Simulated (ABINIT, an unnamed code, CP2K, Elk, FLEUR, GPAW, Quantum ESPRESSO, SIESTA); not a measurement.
Code comparison for BaCd2P2 (P-3m1, 5 atoms in the cell)

Self-consistent single point, at a second geometry (lattice scaled by 0.98). First geometry:

```yaml
crystal:
  lattice:
    - [4.39505, 0.00000, 0.00000]
    - [-2.19752, 3.80622, 0.00000]
    - [0.00000, 0.00000, 7.54251]
  atoms:
    - { symbol: Ba, position: [0.00000, 0.00000, 0.00000] }
    - { symbol: Cd, position: [0.66667, 0.33333, 0.36969] }
    - { symbol: Cd, position: [0.33333, 0.66667, 0.63031] }
    - { symbol: P, position: [0.66667, 0.33333, 0.73157] }
    - { symbol: P, position: [0.33333, 0.66667, 0.26843] }
```

Shared settings, as the unnamed code writes them: kpoints.mp_grid.grid = 5 5 3; scf.occupations.method = fermi_dirac; scf.occupations.width = 0.01 eV. Potentials and cutoffs stand in the table.

```csv
code,model,ΔF from the first geometry (meV/atom),pressure (GPa),largest force (eV/Å),gap on the mesh (eV),cutoff
unnamed code,"LDA (PW92), PAW files made with PBE",-12.1,0.60,0.221,0.730,default
FLEUR,"LDA (Perdew-Zunger), all-electron FLAPW (FLEUR), scalar-relativistic valence",-11.5,–,0.230,0.730,Kmax 4.4 1/bohr
CP2K,"LDA (Pade form), GPW, DZVP-MOLOPT-SR-GTH basis, GTH-PADE potentials (GTH_POTENTIALS)",-0.9,1.96,0.247,0.682,grid 500 Ry
GPAW,"LDA (Perdew-Wang 92), GPAW PAW datasets LDA (gpaw-data 1.0.1)",-10.6,0.81,0.147,0.680,600 eV
ABINIT,"LDA (PW92), PAW (JTH v2.0 LDA PAW)",-8.8,1.02,0.161,0.669,21 Ha
Quantum ESPRESSO,"LDA (PZ), GBRV 1.5 ultrasoft (LDA) pseudopotentials",-8.7,0.83,0.232,0.695,40 Ry
SIESTA,"LDA PW92, numerical atomic orbitals DZP, PseudoDojo LDA standard norm-conserving potentials (rewritten from UPF to PSML)",-13.9,0.75,0.314,0.851,grid 300 Ry
Elk,"LDA (PW92), all-electron FP-LAPW, Elk's shipped species files, default APW+lo basis",-13.1,–,–,0.724,default
```

Size of the force on each atom (eV/Å): Sizes of forces hide their directions.

| code | Ba1 | Cd2 | Cd3 | P4 | P5 |
|---|---|---|---|---|---|
| unnamed code | 0.000 | 0.069 | 0.069 | 0.221 | 0.221 |
| FLEUR | 0.000 | 0.067 | 0.067 | 0.230 | 0.230 |
| CP2K | 0.000 | 0.067 | 0.067 | 0.247 | 0.247 |
| GPAW | 0.000 | 0.060 | 0.060 | 0.147 | 0.147 |
| ABINIT | 0.000 | 0.063 | 0.063 | 0.161 | 0.161 |
| Quantum ESPRESSO | 0.000 | 0.080 | 0.080 | 0.232 | 0.232 |
| SIESTA | 0.000 | 0.314 | 0.314 | 0.056 | 0.056 |

A dash marks a value that a program does not give, or that is left out as unsure.

Gaps are read on the mesh.

The spread over the programs that give each value: ΔF from the first geometry within 13.0 meV/atom; pressure within 1.36 GPa; largest force within 0.167 eV/Å; gap on the mesh within 0.182 eV.

CP2K and SIESTA use small atom-centred bases, whose incompleteness enters pressures, forces and empty levels differently from a plane-wave cutoff. FLEUR and Elk treat all electrons, but the usual bases taken here (sphere radii, linearisation, local orbitals, empty states) were not tested for convergence, so the values are no reference for the others. The unnamed code's pressure is given at a fixed set of plane waves, as the other plane-wave codes print theirs. The same LDA comes in different parametrisations, which differ slightly. In the pressure, CP2K (by 1.14) lies more than 1 GPa from the median of the plane-wave programs. In the gap, SIESTA (by 0.164) lies more than 0.12 eV from the median of the plane-wave programs. In the force vectors, SIESTA (by 0.380) lies more than 0.08 eV/Å from the median of the plane-wave programs.

The starting cell comes from a database of computed structures (which also holds hypothetical and non-ambient phases and stackings), without a prior relaxation at this level. Its lattice was rescaled by a random factor within 2.5 % of one. For this run, on top of that: lattice scaled by 0.98.

Keys are those of the unnamed code.
